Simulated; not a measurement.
Starting structure for Si on the 1x1 (111) surface of fcc Al, one in a 1x1 cell, started at the site 'hollow Al-Al-Al over Al at depth 4.6 Å'.

```xyz
5
Lattice="2.8581 0.0000 0.0000 -1.4290 2.4752 0.0000 0.0000 0.0000 26.5000" Properties=species:S:1:pos:R:3 pbc="T T T"
Al     0.0000     1.6501     9.7631
Al     1.4290     0.8251    12.1036
Al     0.0000     0.0000    14.3964
Al     0.0000     1.6501    16.7369
Si     1.4290     0.8251    18.4569
```

These are PBE (plane waves to 420 eV, PAW) values and carry that method's errors.

Slab: 5 atoms, 7.0 Å thick at the start under the adsorbate (thin: gaps and levels are the slab's own); k 12x12x1, smearing 0.1 eV, dipole-corrected; 2 atoms held, the rest relaxed; held to the start's symmetry, so lower structures may exist; spin-polarised, no spin-orbit, no U, no dispersion correction. Held atoms (counted from 1): 1, 2.

Task: Which atoms move most when this structure relaxes, how far, and what energy is gained?

Result: the energy falls by 0.53 eV. The run ends with a moment of 0.0 μB a cell. At the end it is bonded to 3 Al. In PBE it is, or lies within 0.03 eV of, the lowest of the starts that converged. Moves over a fifth of the largest (Å, atoms counted from 1):

```csv
atom,Δx,Δy,Δz
Si5,0.00,0.00,0.53
```

Path of the relaxation:

```tsv
step	E − E_final (eV)	largest force component (eV/Å)
1	0.527	2.770
2	0.185	1.414
3	0.017	0.293
4	0.001	0.089
5	0.000	0.007
```
